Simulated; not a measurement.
Start of a relaxation of (InSb)5/(CdSe)9 zinc blende (110) superlattice on CdSe (CdSe held in this type, which need not be the stable form):

```
CELL_PARAMETERS angstrom
      4.38166     0.00000     0.00000
      0.00000     6.19481     0.00000
      0.00000     0.00000    31.93109
ATOMIC_POSITIONS crystal
  In 0.00000 0.00000 0.00000
  Sb 0.50000 0.25000 0.00000
  In 0.50000 0.50000 0.07650
  Sb 0.00000 0.75000 0.07650
  In 0.00000 0.00000 0.15300
  Sb 0.50000 0.25000 0.15300
  In 0.50000 0.50000 0.22950
  Sb 0.00000 0.75000 0.22950
  In 0.00000 0.00000 0.30600
  Sb 0.50000 0.25000 0.30600
  Cd 0.50000 0.50000 0.37855
  Se 0.00000 0.75000 0.37855
  Cd 0.00000 0.00000 0.44717
  Se 0.50000 0.25000 0.44717
  Cd 0.50000 0.50000 0.51578
  Se 0.00000 0.75000 0.51578
  Cd 0.00000 0.00000 0.58439
  Se 0.50000 0.25000 0.58439
  Cd 0.50000 0.50000 0.65300
  Se 0.00000 0.75000 0.65300
  Cd 0.00000 0.00000 0.72161
  Se 0.50000 0.25000 0.72161
  Cd 0.50000 0.50000 0.79022
  Se 0.00000 0.75000 0.79022
  Cd 0.00000 0.00000 0.85883
  Se 0.50000 0.25000 0.85883
  Cd 0.50000 0.50000 0.92744
  Se 0.00000 0.75000 0.92744
```

Computed with PBE (plane waves to 420 eV, PAW). Spin–orbit coupling is left out. Its k-point mesh 7×5×1, Fermi–Dirac width 0.01 eV.

Held fixed: cell quantities a, b, angles; free forces relaxed under 0.02 eV/Å.

### Question
What does it relax into, and how much energy is released?

### Answer
The energy falls by 0.472 eV, and the end has space group Pmm2, which the start had and the run cannot lower.

```
CELL_PARAMETERS angstrom
      4.38166     0.00000     0.00000
      0.00000     6.19481     0.00000
      0.00000     0.00000    32.10278
ATOMIC_POSITIONS crystal
  In 0.00000 0.97011 0.99995
  Sb 0.50000 0.24443 0.99764
  In 0.50000 0.45276 0.07566
  Sb 0.00000 0.73069 0.07570
  In 0.00000 0.95599 0.15300
  Sb 0.50000 0.23263 0.15300
  In 0.50000 0.45276 0.23034
  Sb 0.00000 0.73069 0.23030
  In 0.00000 0.97011 0.30605
  Sb 0.50000 0.24443 0.30836
  Cd 0.50000 0.50715 0.37947
  Se 0.00000 0.75966 0.37992
  Cd 0.00000 0.01868 0.44800
  Se 0.50000 0.26604 0.44877
  Cd 0.50000 0.51691 0.51698
  Se 0.00000 0.76648 0.51605
  Cd 0.00000 0.01566 0.58460
  Se 0.50000 0.26575 0.58486
  Cd 0.50000 0.51642 0.65300
  Se 0.00000 0.76634 0.65300
  Cd 0.00000 0.01566 0.72140
  Se 0.50000 0.26575 0.72114
  Cd 0.50000 0.51691 0.78902
  Se 0.00000 0.76648 0.78995
  Cd 0.00000 0.01868 0.85800
  Se 0.50000 0.26604 0.85723
  Cd 0.50000 0.50715 0.92653
  Se 0.00000 0.75966 0.92608
```
